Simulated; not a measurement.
# C49 TiSi2 (0 1 0) on silicon (0 0 1), B on 4 of 4 substrate sites at each interface (film strained to the substrate, started from cuts of the bulks and a machine-learned relaxation)

A periodic stack without vacuum, C49 TiSi2 (0 1 0) on silicon (0 0 1), B on 4 of 4 substrate sites at each interface (film strained to the substrate, started from cuts of the bulks and a machine-learned relaxation): substrate slab Si40B8, film Ti20Si40, surface cells [[2, 0], [2, 2]] and [[-1, 2], [-2, -1]], film strained by -3.3 and -2.5 %, outermost planes Si/Si and Si/Si as cut, which need not be the usual terminations and can put a slab off its formula.

The start was prepared with a machine-learned potential, and the result is one local minimum, with the in-plane cell held and forces under 0.04 eV/Å; the film can end far from its bulk form.

All values below come from PBE (plane waves to 420 eV, PAW). Spin–orbit coupling is left out; the runs are not spin-polarised; PBE gaps are too small against experiment. Its k-point mesh 4×4×1, Fermi–Dirac width 0.05 eV.

```
Quantity                                                                                   Result
--------------------------------------------------------------------------------  ---------------
interface area                                                                            59.8 Å²
period                                                                                    29.17 Å
gaps between the outermost planes at the two interfaces                           0.58 and 0.58 Å
B–Si contacts across the interfaces within 1.22 times the sum of covalent radii   16, mean 2.01 Å
B–Ti contacts across the interfaces within 1.22 times the sum of covalent radii   16, mean 2.49 Å
Si–Si contacts across the interfaces within 1.22 times the sum of covalent radii   8, mean 2.49 Å
Si–Ti contacts across the interfaces within 1.22 times the sum of covalent radii   4, mean 2.96 Å
hole barrier (PBE)                                                                        0.11 eV
electron barrier (PBE)                                                                    0.50 eV
```

```
CELL_PARAMETERS angstrom
      7.73476     0.00036     0.16111
      0.00032     7.73563    -0.05731
      0.96190     1.37953    29.18674
ATOMIC_POSITIONS crystal
  Si 0.08883 0.00226 0.05832
  Si 0.53631 0.99932 0.06776
  Si 0.03638 0.49901 0.06773
  Si 0.48791 0.49966 0.05812
  B  0.33588 0.98186 0.02720
  B  0.70153 0.06901 0.01557
  B  0.25306 0.52890 0.02713
  B  0.89196 0.44560 0.01562
  Si 0.76907 0.23676 0.15482
  Si 0.26950 0.23586 0.15868
  Si 0.76920 0.73606 0.15507
  Si 0.26806 0.73590 0.15710
  Si 0.03499 0.23442 0.11019
  Si 0.52233 0.25191 0.10989
  Si 0.03084 0.75256 0.10907
  Si 0.52550 0.73330 0.10923
  Si 0.99476 0.97341 0.24922
  Si 0.50046 0.96944 0.25080
  Si 0.99987 0.47156 0.25105
  Si 0.50543 0.47342 0.24955
  Si 0.25976 0.97779 0.20449
  Si 0.75322 0.97963 0.20198
  Si 0.25935 0.47990 0.20464
  Si 0.76643 0.47888 0.20228
  Si 0.72464 0.20803 0.34499
  Si 0.23172 0.20700 0.34263
  Si 0.73785 0.70728 0.34529
  Si 0.23131 0.70911 0.34278
  Si 0.98564 0.21349 0.29771
  Si 0.49120 0.21535 0.29622
  Si 0.99061 0.71746 0.29646
  Si 0.49630 0.71349 0.29804
  Si 0.96555 0.95362 0.43803
  Si 0.46023 0.93435 0.43820
  Si 0.96874 0.43500 0.43737
  Si 0.45609 0.45249 0.43708
  Si 0.22300 0.95100 0.39016
  Si 0.72186 0.95084 0.39219
  Si 0.22157 0.45104 0.38859
  Si 0.72201 0.45014 0.39245
  B  0.59909 0.24126 0.53167
  B  0.23800 0.15804 0.52012
  B  0.78955 0.61784 0.53169
  B  0.15520 0.70507 0.52006
  Si 0.00314 0.18724 0.48914
  Si 0.45470 0.18790 0.47954
  Si 0.95477 0.68760 0.47951
  Si 0.40225 0.68464 0.48895
  Ti 0.41337 0.47156 0.96046
  Ti 0.80775 0.26545 0.96116
  Ti 0.20259 0.05950 0.96045
  Ti 0.60647 0.86600 0.96133
  Ti 0.00876 0.66501 0.96137
  Ti 0.73575 0.58614 0.82236
  Ti 0.13592 0.38616 0.82270
  Ti 0.53533 0.18629 0.82262
  Ti 0.93564 0.98602 0.82237
  Ti 0.33568 0.78622 0.82245
  Si 0.43978 0.48954 0.80177
  Si 0.84016 0.28912 0.80145
  Si 0.23978 0.08927 0.80164
  Si 0.63993 0.88937 0.80172
  Si 0.03984 0.68917 0.80161
  Si 0.69024 0.56522 0.99534
  Si 0.11621 0.34706 0.99234
  Si 0.48656 0.17437 0.99245
  Si 0.91177 0.95591 0.99554
  Si 0.30095 0.76043 0.99399
  Si 0.52294 0.67757 0.89214
  Si 0.92223 0.47678 0.89206
  Si 0.32149 0.27586 0.89249
  Si 0.72110 0.07474 0.89204
  Si 0.12008 0.87394 0.89218
  Si 0.62174 0.37600 0.89242
  Si 0.02142 0.17535 0.89245
  Si 0.42097 0.97561 0.89279
  Si 0.82137 0.77557 0.89313
  Si 0.22193 0.57594 0.89283
  Ti 0.55546 0.70090 0.72489
  Ti 0.95578 0.50064 0.72464
  Ti 0.35519 0.30076 0.72456
  Ti 0.75536 0.10078 0.72490
  Ti 0.15543 0.90070 0.72481
  Ti 0.68334 0.42145 0.58610
  Ti 0.07773 0.21536 0.58681
  Ti 0.48234 0.02190 0.58588
  Ti 0.88463 0.82091 0.58594
  Ti 0.28852 0.62743 0.58681
  Si 0.57934 0.73096 0.55173
  Si 0.00453 0.51253 0.55481
  Si 0.37485 0.33986 0.55492
  Si 0.80083 0.12166 0.55193
  Si 0.19013 0.92650 0.55327
  Si 0.65094 0.39781 0.74581
  Si 0.05132 0.19737 0.74550
  Si 0.45126 0.99775 0.74565
  Si 0.85117 0.79755 0.74554
  Si 0.25133 0.59765 0.74562
  Si 0.46968 0.51158 0.65481
  Si 0.86936 0.31092 0.65484
  Si 0.26918 0.11098 0.65443
  Si 0.66972 0.91136 0.65413
  Si 0.07014 0.71131 0.65447
  Si 0.77000 0.61218 0.65522
  Si 0.16962 0.41106 0.65477
  Si 0.56887 0.21014 0.65521
  Si 0.96816 0.00935 0.65512
  Si 0.37102 0.81299 0.65507
```
